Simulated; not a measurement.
Smallest direct gap on the k points sampled of ZrGeO₃ (model structure, started from the PbTiO3 type, P4mm, No. 99, 5 atoms in the cell) at several levels of theory

No measured value is used here.

```tsv
level (code)	value (eV)	cell (Å³/atom)
LDA	2.23	13.81
PBEsol	2.22	13.81
PBEsol+SOC	?	13.81
r²SCAN	2.54	14.04
r²SCAN+SOC	2.49	13.81
dielectric-dependent PBEsol hybrid	3.47	13.81
HSE06	3.48	13.81
HSE06+SOC	?	13.81
PBE0	?	13.81
```

Question: Complete the blanks.

Answer: 
- PBEsol+SOC, value (eV): 2.17
- HSE06+SOC, value (eV): 3.43
- PBE0, value (eV): 4.19

At these levels the smallest gap is indirect and lower: LDA 1.43, PBEsol 1.39, PBEsol+SOC 1.39, r²SCAN 1.68, r²SCAN+SOC 1.65, dielectric-dependent PBEsol hybrid 2.38, HSE06 2.30, HSE06+SOC 2.30, PBE0 2.99 eV. Computed values are for a static lattice. Spin–orbit coupling is included only where a level's name says +SOC; with heavier elements it mostly lowers gaps and can invert bands.  The dielectric-dependent PBEsol hybrid took an exact-exchange fraction of 0.165 (1/ε∞ as computed). Values are at the PBEsol cell; PBEsol at the level's own equilibrium cell; r²SCAN at the level's own relaxed cell. Cutoffs and k meshes differ between the levels. The program's density-functional and Hartree–Fock values are scalar-relativistic unless marked +SOC, with PAW data made under PBE.

A model structure was made by putting elements into a prototype or built by hand; it is no filed structure, need not be a known phase, and can be a saddle point held by its symmetry.
